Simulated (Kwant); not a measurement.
Computed with Kwant: Hückel tight-binding model, one pz orbital an atom, one spin, coherent transport at 0 K. Conductance is in e²/h.

Model system: π system c1ccc2c(c1)c1ccccc1c1ccccc21 between two chain leads. The π system is taken as planar. Atoms are numbered from 0 in the order of the SMILES. Site energies (eV, carbon 0): [0.0, 0.0, 0.0, 0.0, 0.0, 0.0, 0.0, 0.0, 0.0, 0.0, 0.0, 0.0, 0.0, 0.0, 0.0, 0.0, 0.0, 0.0]. Bonds (i, j, β in eV): (0,1,-2.7) (1,2,-2.7) (2,3,-2.7) (3,4,-2.7) (4,5,-2.7) (4,6,-2.7) (6,7,-2.7) (7,8,-2.7) (8,9,-2.7) (9,10,-2.7) (10,11,-2.7) (11,12,-2.7) (12,13,-2.7) (13,14,-2.7) (14,15,-2.7) (15,16,-2.7) (16,17,-2.7) (5,0,-2.7) (11,6,-2.7) (17,12,-2.7) (17,3,-2.7). Leads: chains of hopping −4.1 eV, joined by −0.81 eV to atoms 0 and 8.

Site energies and bond integrals are typed Hückel values.

Sweep values stay those of the base run.

One input was changed, with this effect: transmission at E = 0 0.00017 → 0.0043.

Task: Which change was it?
A. contacts moved from atoms [0, 8] to [0, 5]
B. contacts moved from atoms [0, 8] to [0, 2]
C. contacts moved from atoms [0, 8] to [2, 10]
D. contacts moved from atoms [0, 8] to [0, 14]
E. contacts moved from atoms [0, 8] to [0, 10]
F. contacts moved from atoms [0, 8] to [2, 7]

Result: A, contacts moved from atoms [0, 8] to [0, 5]
